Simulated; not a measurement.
An input (DFT with r2SCAN, PAW potentials and a 500 eV plane-wave cutoff, no spin-orbit coupling):

Input:
```yaml
crystal:
  lattice:
    - [4.0945785135, 0, 0]
    - [0, 4.0945785135, 0]
    - [0, 0, 11.6077114464]
  atoms:
    - { symbol: P, position: [0.5, 0, 0.6090445963] }
    - { symbol: P, position: [0, 0.5, 0.3909554037] }
    - { symbol: P, position: [0.5, 0, 0.1298740736] }
    - { symbol: P, position: [0, 0.5, 0.8701259264] }
    - { symbol: In, position: [0, 0, 0] }
    - { symbol: In, position: [0.5, 0.5, 0.7402894545] }
    - { symbol: Al, position: [0, 0, 0.5] }
    - { symbol: In, position: [0.5, 0.5, 0.2597105455] }
basis: { ecutwfc: 500, ecutrho_ratio: 4, xc_grid: 4, fft_grid_basis: typed }
kpoints: { mp_grid: { grid: [8, 8, 3] } }
hamiltonian:
  xc: r2scan
  dispersion: none
  pseudopotentials: { kind: paw }
scf: { occupations: { method: fermi_dirac, width: 0.05 }, convergence: { dr2_threshold: 0.0000000008 } }
output: { forces: true, stress: true }
checkpoint: { write: state.ck, write_every: 1000 }
```

Question: Which symmetry and how many k-points will the program report, and about how many plane waves at Γ?

Answer: Space group P-4m2 (ITA 115) with 8 operations, k-points 30 of 192, and 4963 plane waves at Γ.

These are small ordered cells, not random alloys; other orderings at the same x differ. Stability against distortions was not tested. The cell was made from InP by this change: x(Al) = 0.25, 8 atoms, P-4m2.
